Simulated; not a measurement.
# Short convergence ladders for AlInSb2 (Pmm2, 4 atoms in the cell)

```
CELL_PARAMETERS angstrom
      4.49265     0.00000     0.00000
      0.00000     4.49265     0.00000
      0.00000     0.00000     6.32977
ATOMIC_POSITIONS crystal
  Al 0.00000 0.00000 0.00790
  In 0.50000 0.50000 0.50000
  Sb 0.00000 0.50000 0.23337
  Sb 0.50000 0.00000 0.76663
```

Base method: LDA (PW92), default PAW files made with PBE (plane waves).

Base settings: basis.ecutwfc = 420 eV; kpoints.mp_grid.grid = 5 5 3; hamiltonian.xc = lda; hamiltonian.pseudopotentials = {kind: paw} (the program's default PAW files); scf.occupations.method = fermi_dirac; scf.occupations.width = 0.01 eV.

The count of work is k-points × plane waves × bands × iterations; it is no time. Core times come from one kind of shared machine, to one figure; runs under 30 s give none.

**The cutoff for other potential files**

Level: DFT, LDA (PW92), plane waves, harder PAW files (source: dft) made with PBE.

In this ladder: hamiltonian.pseudopotentials = {kind: paw, source: dft}.

The second cell is the first with its lattice scaled by 0.98.

The mesh stays at the base's, so the ladder's end is converged at best in this setting alone.

The first pressure column holds the program's estimate of the finite-basis (Pulay) stress, which hides part of the cutoff error; the other is without it.

Only quantities that move along the ladder and can be compared are tabulated.

| basis.ecutwfc | free energy less the last step's (meV/atom) | energy of the compressed cell less the first (meV/atom) | pressure (GPa) | pressure without the Pulay estimate (GPa) | largest difference of a force vector from the last step's (eV/Å) | count of work / last | core time / last (rough) |
|---|---|---|---|---|---|---|---|
| 405 eV | 1521.97 | 5.25 | -1.86 | -45.49 | 0.009 | 0.11 | – |
| 495 eV | 215.96 | -1.31 | -1.68 | -9.69 | 0.003 | 0.15 | – |
| 630 eV | 8.64 | -2.39 | -1.65 | -2.11 | 0.000 | 0.21 | – |
| 765 eV | 0.61 | -2.33 | -1.65 | -1.66 | 0.000 | 0.28 | – |
| 900 eV | 0.37 | -2.33 | -1.65 | -1.65 | 0.000 | 0.35 | – |
| 1080 eV | 0.23 | -2.33 | -1.65 | -1.65 | 0.000 | 0.46 | 0.5 |
| 1350 eV | 0.09 | -2.33 | -1.65 | -1.65 | 0.000 | 0.65 | 0.7 |
| 1800 eV | 0.00 | -2.33 | -1.65 | -1.65 | 0.000 | 1.0 | 1 |

Coarsest basis.ecutwfc that holds the pressure without the Pulay estimate within 0.5 GPa of the last step, with all finer ones: 630 eV, at 0.21 of the last step's count of work; the step before is off by 8.0 GPa.

Coarsest basis.ecutwfc that holds the pressure within 0.05 GPa of the last step, with all finer ones: 495 eV, at 0.15 of the last step's count of work; the step before is off by 0.21 GPa.

Coarsest basis.ecutwfc that holds the energy of the compressed cell less the first within 2 meV/atom of the last step, with all finer ones: 495 eV, at 0.15 of the last step's count of work; the step before is off by 7.6 meV/atom.

The energy difference between the two cells stays within 1 meV/atom of the last step's from 630 eV on, the total only from 765 eV on: much of the error is common to both cells and cancels.

At the lowest cutoff the pressure without the Pulay estimate lies 43.8 GPa under the last step's, the usual sign of Pulay stress in an incomplete plane-wave basis.

**The relaxed cell against the cutoff**

On AlInSb₂ (P-4m2, 4 atoms in the cell): atoms on their sites.

In this ladder: relax = cell and atoms.

The mesh stays at the base's, so the ladder's end is converged at best in this setting alone.

Only quantities that move along the ladder and can be compared are tabulated.

```tsv
basis.ecutwfc	relaxed volume (Å³/atom)	relaxation steps	core time / last (rough)
250 eV	30.960	35	1
295 eV	31.010	12	0.5
355 eV	30.848	7	–
420 eV	30.839	6	–
505 eV	30.836	6	0.5
630 eV	30.836	6	0.6
840 eV	30.835	6	1
```

Coarsest basis.ecutwfc that holds the relaxed volume within 0.154 Å³/atom of the last step, with all finer ones: 355 eV; the step before is off by 0.17 Å³/atom.

At the lowest cutoff the cell relaxes to a volume 0.4 % larger than at the highest. The program relaxes on a stress corrected for the finite basis.

On the base run: the starting cell comes from a database of computed structures (which also holds hypothetical and non-ambient phases and stackings), without a prior relaxation at this level. Its lattice was rescaled by up to half a per cent. One atom was moved a little off its site on purpose.

Left out of this page: 1 run of the series failed or unconverged.

Keys are those of the program.
